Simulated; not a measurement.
Starting structure for a constructed model of the (100) surface of fcc Ag, a pseudomorphic layer of Ru in the host's stacking (bottom of the slab: a bare face, its two planes held).

```
CELL_PARAMETERS angstrom
      2.93338     0.00000     0.00000
      0.00000     2.93338     0.00000
      0.00000     0.00000    29.00000
ATOMIC_POSITIONS crystal
  Ag 0.50000 0.50000 0.28311
  Ag 0.00000 0.00000 0.35463
  Ag 0.50000 0.50000 0.42616
  Ag 0.00000 0.00000 0.49768
  Ag 0.50000 0.50000 0.56921
  Ag 0.00000 0.00000 0.64073
  Ru 0.50000 0.50000 0.71689
```

The numbers are results of PBE (plane waves to 420 eV, PAW), not measurements.

Model: 7-atom slab, 12.6 Å thick at the start, 13x13x1 mesh, Fermi-Dirac 0.1 eV, dipole correction, 2 atoms held, the rest relaxed; symmetry of the start imposed; no spin-orbit, no U. The run is non-magnetic; spin was not tried, though a Ru monolayer on Ag(100) is predicted to be ferromagnetic, which can change the layer's height and the energy gained. Held atoms (counted from 1): 1, 2.

Q: Which atoms move most when this structure relaxes, how far, and what energy is gained?

A: the energy falls by 0.14 eV. It is one candidate, not shown to be the stable structure of the face. Moves over a fifth of the largest (Å, atoms counted from 1):

```csv
atom,Δx,Δy,Δz
Ru7,0.00,0.00,-0.29
```

Path of the relaxation:

```tsv
step	E − E_final (eV)	largest force component (eV/Å)
1	0.143	0.834
2	0.006	0.171
3	0.001	0.057
4	0.000	0.002
```
